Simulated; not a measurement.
## ZnCo3C, response to strain

The reference is ZnCo3C in the anti-perovskite structure (space group Pm-3m, No. 221; ferromagnetic; a cell from a computed database, its experimental status unchecked).

```xyz
5
Lattice="3.6838 0.0000 0.0000 0.0000 3.6838 0.0000 0.0000 0.0000 3.6838" Properties=species:S:1:pos:R:3 pbc="T T T"
Zn     0.0000     0.0000     0.0000
Co     0.0000     1.8419     1.8419
Co     1.8419     0.0000     1.8419
Co     1.8419     1.8419     0.0000
C      1.8419     1.8419     1.8419
```

Cartesian axes are those of the cell as printed.

Strains are applied to the cell and any free atomic positions relax; under biaxial strain the out-of-plane vector relaxes too.

The values are results of PBEsol, spin-orbit coupling left out, not measurements.

Notes on the quantities. energy relative to the base: free energy F; pressure: mean of the normal stresses, compression positive.

| variant | volume per atom | energy relative to the base | pressure | magnetic state |
|---|---|---|---|---|
| base | 10.00 Å³ | 0 meV/atom | 0.0 GPa | ferromagnetic |
| biaxial strain +1.01 %, plane normal [001], relaxed out of plane | [?] | [?] | [?] | ferromagnetic |
| isotropic strain −4.97 % | 8.58 Å³ | +0.205 eV/atom | 53.3 GPa | weakly magnetic (sensitive to the mesh) |
| isotropic strain +5.16 % | 11.63 Å³ | +155 meV/atom | -26.4 GPa | ferromagnetic |
| uniaxial strain ε_zz = +0.71 % | 10.07 Å³ | +0.7 meV/atom | -1.7 GPa | ferromagnetic |

Question: Complete the table.

Answer: 
- biaxial strain +1.01 %, plane normal [001], relaxed out of plane, volume per atom: 10.15 Å³
- biaxial strain +1.01 %, plane normal [001], relaxed out of plane, energy relative to the base: +3.4 meV/atom
- biaxial strain +1.01 %, plane normal [001], relaxed out of plane, pressure: -3.5 GPa

The magnetic state is the one reached from the starting moments; the real material's order can differ, and small cells can't hold many antiferromagnetic ones. Without a gap, meshes like the base's 13×13×13 leave anisotropic stresses uncertain by several tenths of a GPa, and small strain energies with them. No phonon test of stability was made.
